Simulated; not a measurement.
Phonon-limited resistivity of NiTe2 (P-3m1) against temperature in μΩ·cm, LDA, DFPT electron-phonon coupling, linearised Boltzmann equation, harmonic crystal at a fixed cell. x, y and z are the axes of this cell:
```
NiTe2
1.0
    3.79694     0.00000     0.00000
   -1.89847     3.28824     0.00000
    0.00000     0.00000     5.10592
Ni Te
1 2
Cartesian
  0.00000   0.00000   0.00000
  0.00000   2.19216   1.28670
  1.89847   1.09608   3.81922
```

```
T      ρ (x, y)  ρ (z)
-----  --------  -----
50 K       1.27   1.27
77 K        2.9    3.0
100 K       4.4    4.5
150 K       7.5      ?
200 K         ?   10.8
250 K      13.3   13.8
273 K      14.6   15.1
300 K      16.2   16.7
350 K      19.0   19.7
400 K        22     23
500 K        27     28
```

Fill in the missing entries.


- 150 K, ρ (z): 7.7
- 200 K, ρ (x, y): 10.4

A metal at this level (no band gap). Only scattering by harmonic phonons is included (no impurities, grain boundaries, electron-electron scattering or thermal expansion). Spin-orbit coupling is left out. The squared frequency of the phonon mode least converged on the k mesh is uncertain by about 10 %. The run warned that the eigensolver left some states short of its tolerance. Halving the electron mesh (24x24x16) moves the resistivity by up to 5 %. Smearing 0.20 eV; phonons on a 4x4x3 q mesh, which this run doesn't test and which matters most at low temperature.

Formula and space group known from diffraction (Crystallography Open Database), not checked to be the room-temperature form: NiTe2 (P-3m1). Treated as nonmagnetic (a ferromagnetic start lost its moment, other orders weren't tried): NiTe2 (P-3m1).
